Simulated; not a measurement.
System: L1₂ (Cu3Au-type) Pt₃Co. Method: LDA (PAW).

Input file:

Input:
```yaml
crystal:
  lattice:
    - [3.7498164758, 0.0, 0.0]
    - [0.0, 3.7498164758, 0.0]
    - [0.0, 0.0, 3.7498164758]
  atoms:
    - { symbol: Co, position: [0.0, 0.0, 0.0], spin: 2.0 }
    - { symbol: Pt, position: [0.0, 0.5, 0.5], spin: 0.0 }
    - { symbol: Pt, position: [0.5, 0.0, 0.5], spin: 0.0 }
    - { symbol: Pt, position: [0.5, 0.5, 0.0], spin: 0.0 }
basis:
  ecutwfc: 520
  ecutrho_ratio: 4
  xc_grid: 2
kpoints:
  mp_grid: { grid: [14, 14, 14] }
hamiltonian:
  xc: lda
  dispersion: none
  pseudopotentials: { kind: paw }
scf:
  occupations: { method: fermi_dirac, width: 0.05 }
  convergence: { dr2_threshold: 0.0000000004 }
output:
  forces: true
  stress: true
  eigenvalues: true
magnetization:
  spin_polarized: true
```

From the output:

```
Crystal: 4 atoms, lattice volume = 52.727 Å³
Basis set: ecut = 520 eV, 1365 PW (Γ), exchange–correlation on 60×60×60 points (8 copies of the dense FFT grid, shifted against one another)
Bands: 44, of which v1, the nominal top of the filled ones, is band 36 counted from 1 (35 counted from 0)
Symmetry: 48 space group operations
Space group: Pm-3m (ITA 221), of the structure as read, at distance tolerance 3.7e-5 Å
k-points: 120 of 2744
Initial density: superposition of atomic densities (chi_scale 0.1, normalization cell)
Functional: x = slater, c = lda
spin=Collinear: Kerker preconditioning applied to the charge; magnetization (m = ρ↑ − ρ↓) channel mixes plain (no charge-response kernel on spin).
SCF 1 converged in 14 iterations: F = -41797.815094 eV  dr2 = 6.39e-11
SCF converged after 14 iterations
Magnetization: 2.4631 μB (36.7315 up, 34.2685 down)
Free energy (F): -41797.815094 eV
Internal energy: -41797.776958 eV  (E = F + TS)
E sigma→0 (E₀):  -41797.796026 eV
Fermi energy:    24.178080 eV
--- Forces (eV/Å), atoms counted from 1 ---
  atom   1  Co    -0.00000000     0.00000000    -0.00000000
  atom   2  Pt     0.00000000     0.00000000     0.00000000
  atom   3  Pt     0.00000000    -0.00000000     0.00000000
  atom   4  Pt     0.00000000     0.00000000     0.00000000
--- Stress (GPa, compression-positive) ---
       13.077978      -0.000000       0.000000
        0.000000      13.077978       0.000000
        0.000000       0.000000      13.077978
  P = ⅓ Tr σ = 13.0780 GPa (130.780 kbar)
```

The cell is one volume of an energy–volume scan, off the minimum.

The PAW data were made under PBE.

It cost about 50 core-seconds (a rough figure) of CPU time.

The program is a quantum-chemistry and plane-wave code.
